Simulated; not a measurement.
Consider a (001) superlattice of 2 double layers of AlAs and 2 of GaAs (both in the zinc blende type), in-plane lattice that of GaAs; the cell holds Al2As4Ga2.

These are PBE (plane waves to 420 eV, PAW) values and carry that method's errors. No spin–orbit coupling; PBE gaps are too small against experiment. Its k-point mesh 8×8×3, Fermi–Dirac width 0.01 eV.

Question: Predict its period and gap.

Answer: 
| Property | Result |
|---|---|
| period | 11.45 Å |
| in-plane lattice vector | 4.064 Å |
| strain of bulk AlAs held on this lattice, in plane and along the normal | +0.33 %, then -0.33 % |
| PBE gap of the superlattice over the mesh and listed points off it | 0.88 eV |
